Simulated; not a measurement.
Checking a run of the unnamed code on CdI₂ (P-3m1, 3 atoms in the cell). The aim is a self-consistent single point with DFT, PBEsol, plane waves, PAW files made with PBE.

This input was run:

Unnamed-code input:
```yaml
crystal:
  lattice:
    - [8.212627, 0.000000, 0.000000]
    - [-4.106313, 7.112343, 0.000000]
    - [0.000000, 0.000000, 13.978429]
  atoms:
    - { symbol: Cd, position: [0.000000, 0.000000, 0.000000] }
    - { symbol: I, position: [0.333333, 0.666667, 0.235790] }
    - { symbol: I, position: [0.666667, 0.333333, 0.764210] }
kpoints:
  mp_grid: { grid: [7, 7, 4] }
hamiltonian:
  xc: pbesol
  pseudopotentials: { paw: { folder: ./paw }, kind: paw }
scf:
  occupations: { method: fixed }
output:
  forces: true
  eigenvalues: true
  stress: true
```

The program printed (abridged):

```
   [... lines left out ...]
Bands: 33, of which v1, the nominal top of the filled ones, is band 27 counted from 1 (26 counted from 0)
Symmetry: 12 space group operations
Space group: P-3m1 (ITA 164), of the structure as read, at distance tolerance 9.3e-5 Å
k-points: 28 of 196
PAW frozen core: Cd, regenerated for the run's functional, and the local potential with it
PAW frozen core: I, regenerated for the run's functional, and the local potential with it
Initial density: superposition of atomic densities (neutral atoms …
Initial wavefunctions: pseudopotential atomic-orbital guess
Eigensolver: davidson
Functional: x = pbesol(κ = 0.804, μ = 0.12345679012345678), c = pbesol(β = 0.046)
SCF iter   1: F=—  HF=-23047.079377 eV  |F-HF|=—  |Δ(HF+E_count)|=         —  Δρ=1.57e-2  dr2=1.61e1  ethr=3.10e-3  ⟨swp⟩=6.0  Hψ=3151  notcnv=0  defer=63
all-band conjugate gradients solve this SCF's bands
preconditioner: auto → Resta (q_TF=auto, 1.735 Å⁻¹)
SCF iter   2: F=—  HF=-23048.334267 eV  |F-HF|=—  |Δ(HF+E_count)|=    1.25e0  Δρ=1.53e-2  dr2=1.01e1  ethr=3.10e-3  ⟨swp⟩=4.4  Hψ=2040  notcnv=0  defer=62
   [... lines left out ...]
SCF iter  13: F=—  HF=-23044.577093 eV  |F-HF|=—  |Δ(HF+E_count)|=   9.44e-6  Δρ=2.54e-5  dr2=2.79e-5  ethr=3.25e-7  ⟨swp⟩=1.2  Hψ=878  notcnv=0  defer=101
SCF iter  14: F=—  HF=-23044.577199 eV  |F-HF|=—  |Δ(HF+E_count)|=   1.06e-4  Δρ=5.40e-6  dr2=1.55e-6  ethr=5.16e-8  ⟨swp⟩=1.5  Hψ=952  notcnv=0  defer=92
SCF iter  15: F=-23044.577199 eV  HF=-23044.577199 eV  |F-HF|=3.93e-8  |Δ(HF+E_count)|=   9.56e-8  Δρ=1.28e-6  dr2=4.72e-8  ethr=1.85e-10  ⟨swp⟩=18.9  Hψ=5819  notcnv=0
SCF 1 converged in 15 iterations: F = -23044.577199 eV  dr2 = 4.72e-8
Free energy (F): -23044.577199 eV
Internal energy: -23044.577199 eV  (E = F + TS)
E sigma→0 (E₀):  -23044.577199 eV
Fermi energy:    -5.019105 eV
--- Forces (eV/Å), atoms counted from 1 ---
  atom   1  Cd     0.00000000     0.00000000     0.00000000
  atom   2  I     -0.00000000     0.00000000    -0.08489630
  atom   3  I      0.00000000    -0.00000000     0.08489630
--- Stress (GPa, compression-positive) ---
       -0.098887       0.000000       0.000000
        0.000000      -0.098887      -0.000000
        0.000000      -0.000000      -0.110354
  P = ⅓ Tr σ = -0.1027 GPa (-1.027 kbar)
  The stress holds the Pulay correction. Without it, at fixed plane waves, as pw.x and ABINIT print it: P = -0.1048 GPa
```

Problem. Is this run sound? If not, what is wrong?

Solution. The run is not sound. The fault is this: lattice typed in bohr, read as angstrom. 1 bohr is 0.529 Å, so a mix-up scales every length by 1.89 or 0.529 and the volume by 6.75 or 0.148. To fix it, give the lengths in the unit that the key or card expects. The run converged in 15 iterations without an error; against the sound input the free energy goes up by 1.98 eV/atom, the pressure goes from -2.24 to -0.10 GPa, the largest force goes from 0.398 to 0.085 eV/Å and the gap on the mesh goes from 2.257 to 0.034 eV. The full log also holds (shortened here): “WARN: iter 2: σ=0 fill of 27 bands saw a band overlap (occupied -3.5476 eV > unoccupied -3.5494 eV) — on an unconverged iterate often a transient of an (band_overlap_at_count)”.

An input that runs soundly differs in these lines (not the only fix; some lines may just follow from the change or write a value another way):
```diff
-    - [8.212627, 0.000000, 0.000000]
-    - [-4.106313, 7.112343, 0.000000]
-    - [0.000000, 0.000000, 13.978429]
+    - [4.345935, 0.000000, 0.000000]
+    - [-2.172967, 3.763690, 0.000000]
+    - [0.000000, 0.000000, 7.397066]
```

With that input, the run converged in 8 iterations: free energy E − TS (on the zero of these files) -23050.5106 eV; top of the valence band (on the code's own zero) 4.62 eV; gap on the k-point mesh 2.26 eV; pressure -2.24 GPa; largest force (vector length) 0.398 eV/Å (DFT, PBEsol, plane waves, PAW files made with PBE).

On the sound input: the starting cell comes from a database of computed structures (which also holds hypothetical and non-ambient phases and stackings), without a prior relaxation at this level. Its lattice was rescaled by a random factor within 2.5 % of one. Spin-orbit coupling is off. The unnamed code's pressure includes its estimate of the finite-basis (Pulay) stress.
